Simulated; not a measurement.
Chalcopyrite LiInTe₂, relaxed (plane waves) with several semilocal functionals. Each gives its own volume and its own bulk modulus:

| level | V0 (Å³/atom) | bulk modulus (GPa) | ln V0 | ln B0 |
|---|---|---|---|---|
| PBE-D3(BJ) | 31.981 | 27.89 | 3.4651 | 3.3283 |
| PBE-D4 | 32.128 | 27.67 | 3.4697 | 3.3203 |
| r²SCAN+rVV10 | 32.659 | 27.67 | 3.4861 | 3.3203 |
| r²SCAN-D4 | 32.865 | 27.08 | 3.4924 | 3.2988 |
| r²SCAN | 33.383 | 25.93 | 3.5080 | 3.2554 |
| PBE | 34.075 | 23.44 | 3.5286 | 3.1544 |

Fit a straight line to ln B0 against ln V0. What does it predict for rVV10, whose volume is 33.701 Å³/atom?

With x = ln V0 and y = ln B0: means 3.49165 and 3.27958; Σ(Δx Δy) = -0.007420, Σ(Δx²) = 0.002851, so the slope is -2.60. At x = 3.5175 the line gives y = 3.27958 + (-2.60) × (3.5175 − 3.49165) = 3.2124, or 24.84 GPa. The run with rVV10 gives 25.75 GPa, +3.7 % from the line. The rows used scatter about it by up to 2.9 %, while the largest value lies 19 % above the smallest.

The program's density-functional and Hartree–Fock values are scalar-relativistic unless marked +SOC, with PAW data made under PBE.

The program is an electronic-structure code.
